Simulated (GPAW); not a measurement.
## How a calculation on AlRu (Pm-3m, 2 atoms in the cell) responds to its settings

```yaml
crystal:
  lattice:
    - [2.99160, 0.00000, 0.00000]
    - [0.00000, 2.99160, 0.00000]
    - [0.00000, 0.00000, 2.99160]
  atoms:
    - { symbol: Ru, position: [0.50000, 0.50000, 0.50000] }
    - { symbol: Al, position: [0.00000, 0.00000, 0.00000] }
```

Base run A: GPAW with PBE, GPAW PAW datasets PBE (gpaw-data 1.0.1), self-consistent single point.

Its settings: mode = pw; ecut = 600 eV; xc = PBE; kpts = 11 11 11; mesh shift (steps) = 0 0 0; occupations.name = methfessel-paxton; occupations.width = 0.1 eV; occupations.order = 1; nbands = -6; symmetry.symmorphic = false; symmetry.tolerance = 0.0005; maxiter = 100.

The starting cell comes from a database of published, mostly measured structures (it also holds non-ambient and calculated ones), without a prior relaxation at this level. Spin polarisation is off. In the base run, with a pressure of about 3 GPa the cell is away from its equilibrium volume at this level.

ΔF is the free energy per atom less that of run A. 

Run A gave: pressure (GPa) 3.24; TS (meV/atom) 0.6; k-points 56.

Runs:
- B: kpts, occupations.width = 9 9 9, 0.03 eV
- C: kpts, occupations.width = 9 9 9, 0.1 eV
- D: kpts, occupations.width = 9 9 9, 0.3 eV
- E: kpts, occupations.width = 11 11 11, 0.03 eV
- F: kpts, occupations.width = 11 11 11, 0.3 eV
- G: kpts, occupations.width = 12 12 12, 0.03 eV
- H: kpts, occupations.width = 12 12 12, 0.1 eV
- I: kpts, occupations.width = 12 12 12, 0.3 eV

### Question
What does run H change against A?

### Answer
The free energy falls by 7.4 meV/atom and the pressure goes from 3.24 to 3.06 GPa.

### Question
What does run I change against A?

### Answer
The free energy falls by 7.0 meV/atom and the pressure goes from 3.24 to 3.10 GPa.

### Question
What does run G change against A?

### Answer
The free energy goes down by 7.3 meV/atom and the pressure goes from 3.24 to 3.02 GPa.

```json
[
 {"run": "A", "ΔF (meV/atom)": "0.00", "pressure (GPa)": "3.24", "TS (meV/atom)": "0.6", "k-points": "56"},
 {"run": "B", "ΔF (meV/atom)": "-2.2", "pressure (GPa)": "3.14", "TS (meV/atom)": "0.1", "k-points": "35"},
 {"run": "C", "ΔF (meV/atom)": "-2.7", "pressure (GPa)": "3.16", "TS (meV/atom)": "0.6", "k-points": "35"},
 {"run": "D", "ΔF (meV/atom)": "-3.3", "pressure (GPa)": "3.16", "TS (meV/atom)": "1.6", "k-points": "35"},
 {"run": "E", "ΔF (meV/atom)": "0.38", "pressure (GPa)": "3.25", "TS (meV/atom)": "0.1", "k-points": "56"},
 {"run": "F", "ΔF (meV/atom)": "-0.44", "pressure (GPa)": "3.28", "TS (meV/atom)": "1.0", "k-points": "56"},
 {"run": "G", "ΔF (meV/atom)": "-7.3", "pressure (GPa)": "3.02", "TS (meV/atom)": "0.1", "k-points": "84"},
 {"run": "H", "ΔF (meV/atom)": "-7.4", "pressure (GPa)": "3.06", "TS (meV/atom)": "0.2", "k-points": "84"},
 {"run": "I", "ΔF (meV/atom)": "-7.0", "pressure (GPa)": "3.10", "TS (meV/atom)": "-1.0", "k-points": "84"}
]
```
